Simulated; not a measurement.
A structure of La 15R (hcchc) (a stacking that need not occur in nature) off equilibrium:

```yaml
crystal:
  lattice:
    - [3.74059, 0.00000, 0.00000]
    - [-1.87030, 3.23945, 0.00000]
    - [0.00000, 0.00000, 45.81274]
  atoms:
    - { symbol: La, position: [0.00000, 0.00000, 0.00000] }
    - { symbol: La, position: [0.66667, 0.33333, 0.06667] }
    - { symbol: La, position: [0.33333, 0.66667, 0.13333] }
    - { symbol: La, position: [0.00000, 0.00000, 0.20000] }
    - { symbol: La, position: [0.33333, 0.66667, 0.26667] }
    - { symbol: La, position: [0.66667, 0.33333, 0.33333] }
    - { symbol: La, position: [0.33333, 0.66667, 0.40000] }
    - { symbol: La, position: [0.00000, 0.00000, 0.46667] }
    - { symbol: La, position: [0.66667, 0.33333, 0.53333] }
    - { symbol: La, position: [0.00000, 0.00000, 0.60000] }
    - { symbol: La, position: [0.33333, 0.66667, 0.66667] }
    - { symbol: La, position: [0.00000, 0.00000, 0.73333] }
    - { symbol: La, position: [0.66667, 0.33333, 0.80000] }
    - { symbol: La, position: [0.33333, 0.66667, 0.86667] }
    - { symbol: La, position: [0.66667, 0.33333, 0.93333] }
```

Level of theory: PBE (plane waves to 420 eV, PAW). Scalar-relativistic, without spin–orbit coupling. Its k-point mesh 27×27×3, Fermi–Dirac width 0.1 eV.

Task: What forces act on the atoms (eV/Å, in the order given), and what is the pressure?

Result: 
```csv
atom,Fx,Fy,Fz
La1,0.000,0.000,-0.049
La2,0.000,0.000,0.065
La3,0.000,0.000,-0.065
La4,0.000,0.000,0.049
La5,0.000,0.000,0.000
La6,0.000,0.000,-0.049
La7,0.000,0.000,0.065
La8,0.000,0.000,-0.065
La9,0.000,0.000,0.049
La10,0.000,0.000,0.000
La11,0.000,0.000,-0.049
La12,0.000,0.000,0.065
La13,0.000,0.000,-0.065
La14,0.000,0.000,0.049
La15,0.000,0.000,0.000
```

Pressure: 0.14 GPa.
